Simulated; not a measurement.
Take Cu in the fcc (Cu type) structure (space group Fm-3m, No. 225; a = 3.630 Å; relaxed with 0.1 eV smearing) as the base. Axes: x, y, z lie along the cube axes.

Structures relaxed with PBE, scalar-relativistic without spin-orbit coupling.

Base:

Simulated powder pattern, Cu Kα1, λ = 1.54056 Å (kinematic, ideal powder, no thermal factors, no anomalous dispersion; the 10 strongest lines at most, above 2 %, up to 2θ = 90°):

```csv
2θ (°),I/Imax (%),hkl
43.13,100,(111)
50.23,47,(200)
73.77,27,(220)
89.47,31,(311)
```

After one change:

Simulated powder pattern, Cu Kα1, λ = 1.54056 Å (kinematic, ideal powder, no thermal factors, no anomalous dispersion; the 10 strongest lines at most, above 2 %, up to 2θ = 90°):

```
2θ (°)  I/Imax (%)
------  ----------
42.59           36
43.76          100
50.63           64
73.58           19
75.24           17
88.92           11
```

Task: Which change produced these results?
(A) biaxial strain −0.83 %, plane normal [111], relaxed out of plane
(B) biaxial strain −1.25 %, plane normal [111], relaxed out of plane
(C) biaxial strain −1.67 %, plane normal [111], relaxed out of plane
(D) biaxial strain +1.25 %, plane normal [111], relaxed out of plane

Result: C, biaxial strain −1.67 %, plane normal [111], relaxed out of plane. Its volume per atom is 11.70 Å³ against 11.96 Å³, and its space group is R-3m (No. 166).

Whether these cells are dynamically stable was not tested. All final runs are without spin polarisation.
